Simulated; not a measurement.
Base system: Mg in the hcp (Mg type) structure (space group P6_3/mmc, No. 194; a = 3.1864 Å, c = 5.2238 Å).

Level of theory: PBE (PAW; 420 eV plane waves; no SOC).

Before the change:

* **Lattice parameter a**: 3.186 Å

The change: cell and atoms relaxed at a pressure of 15 GPa.

Task: Predict the new lattice parameter a.

Result: The lattice parameter a drops by 0.251 Å to 2.935 Å. The c/a ratio depends more on the k-mesh (here 17×17×9) than on this pressure, so no change in it is given.

Load acts through the strain it causes; cell and atoms are relaxed under it. Whether these cells are dynamically stable was not tested. Competing high-pressure phases were not computed.
